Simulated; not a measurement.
Surface energy of the (211) surface of rock-salt CdO in its 1x1 cell (cut with top plane Cd + O, bottom plane Cd + O), outermost plane spacing 0.97 Å in the ideal cut, worked from total energies, which count from the potentials' own zero.

These are PBE (plane waves to 420 eV, PAW) values and carry that method's errors.

Set-up: 24 atoms, Cd12O12, 10.7 Å thick at the start; mesh 8x3x1; 0.025 eV smearing; dipole correction on; all atoms relaxed; start symmetry kept, larger cells not searched; no spin (no spin-polarised run to compare, though such a face may carry moments), no spin-orbit, no U. The slab shows no gap over 0.04 eV on its mesh.

```tsv
quantity	value
slab, Cd12O12	-105852.5309 eV
bulk cell, CdO, on the slab's in-plane mesh	-8821.4411 eV
area of one face	27.845 Å²
```

Question: What surface energy follows, as the mean over the slab's two faces?

Answer: the slab holds N = 12 bulk cells, so E(slab) − N·E(bulk) = 4.762 eV. Divided by 2A = 55.69 Å² this is 85.5 meV/Å², and with 1 eV/Å² = 16.02 J/m², γ = 1.37 J/m².
